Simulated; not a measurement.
## A computed series for ZnS: response to strain

Base system: ZnS in the wurtzite structure (space group P6_3mc, No. 186; a = 3.782 Å, c = 6.208 Å). Axes: x lies along a and z along c of the hexagonal cell.

Strains are applied to the cell and any free atomic positions relax.

Calculations: PBEsol/PAW, scalar-relativistic without spin-orbit coupling.

Notes on the quantities. pressure: mean of the normal stresses, compression positive; energy relative to the base: free energy F.

| case | band gap | pressure | shortest interatomic distance | energy relative to the base |
|---|---|---|---|---|
| base | 2.15 eV | 0.0 kbar | 2.319 Å | 0 meV/atom |
| uniaxial strain ε_zz = +0.60 % | ___ | ___ | ___ | ___ |
| uniaxial strain ε_zz = +1.20 % | 2.06 eV | -9.4 kbar | 2.327 Å | +1.3 meV/atom |
| uniaxial strain ε_zz = +1.80 % | 2.02 eV | -13.9 kbar | 2.330 Å | +2.9 meV/atom |
| uniaxial strain ε_zz = +2.40 % | 1.97 eV | -18.2 kbar | 2.334 Å | +5.0 meV/atom |
| uniaxial strain ε_zz = +3.00 % | 1.92 eV | -22.3 kbar | 2.337 Å | +7.8 meV/atom |

Some entries are withheld; estimate them.


- uniaxial strain ε_zz = +0.60 %, band gap: 2.11 eV
- uniaxial strain ε_zz = +0.60 %, pressure: -4.8 kbar
- uniaxial strain ε_zz = +0.60 %, shortest interatomic distance: 2.323 Å
- uniaxial strain ε_zz = +0.60 %, energy relative to the base: +0.3 meV/atom

No phonon test of stability was made.
